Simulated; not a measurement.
Base system: CsPbCl$_{3}$ in the cubic perovskite structure (space group Pm-3m, No. 221; a = 5.6188 Å).

Levels (PAW): PBEsol (420 eV, no spin-orbit coupling); HSE06 (420 eV, scalar-relativistic without spin-orbit coupling).

The geometry is relaxed with PBEsol.

```
Quantity           Value
---------------  -------
PBEsol band gap  1.83 eV
```

Question: How does going to HSE06 change the band gap?

Answer: The band gap rises by 0.804 eV (1.83 eV → 2.64 eV).

Single points use the geometry relaxed with PBEsol. HSE06 was sampled on its mesh, a few special points and the semilocal edge points, so its gap is an upper bound. With Pb present, leaving out spin-orbit coupling can change the band edges. Whether these cells are dynamically stable was not tested. Many cubic perovskites are stable only at high temperature; tilts and polar distortions were not tested. This is not the structure that CsPbCl3 has at room temperature and ambient pressure.
